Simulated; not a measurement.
The reference is PbTe in the rock salt structure (space group Fm-3m, No. 225; a = 6.534 Å).

Calculations: unnamed code, r2SCAN, PAW, cutoff 500 eV, no SOC.

Base values:

The valley order is L along ⟨111⟩ 1.09 eV; a point along ⟨110⟩, about 0.5 Å⁻¹ from Γ 1.61 eV; a point along ⟨100⟩, about 0.3 Å⁻¹ from Γ 2.01 eV and the electron mass is 0.34 mₑ along k, 0.12 mₑ across (at L). The width of the top valence band is 2.77 eV.

One thing is altered: a negative pressure, −2 GPa.

### Question
Predict the new valley order, electron mass, mean gap deformation potential ΔEg/Δln V and width of the top valence band.

### Answer
The valley order (the lowest conduction-band minima on the path, energy above the VBM, named in the base's zone) becomes L along ⟨111⟩ 1.19 eV; a point along ⟨110⟩, about 0.5 Å⁻¹ from Γ 1.67 eV; a point along ⟨100⟩, about 0.3 Å⁻¹ from Γ 2.07 eV (base: L along ⟨111⟩ 1.09 eV; a point along ⟨110⟩, about 0.5 Å⁻¹ from Γ 1.61 eV; a point along ⟨100⟩, about 0.3 Å⁻¹ from Γ 2.01 eV); the electron mass becomes 0.36 mₑ along k, 0.12 mₑ across (at L) (base: 0.34 mₑ along k, 0.12 mₑ across (at L)); the mean gap deformation potential ΔEg/Δln V comes out as +1.8 eV; the width of the top valence band shrinks by 0.32 eV (2.77 eV → 2.45 eV).

With Pb and Te present, leaving out spin-orbit coupling can change the band edges. Load acts through the strain it causes; cell and atoms are relaxed under it. Masses are band curvatures over ±0.01 Å⁻¹ around the edge. Along k means along the line from Γ to the band edge. Whether these cells are dynamically stable was not tested.
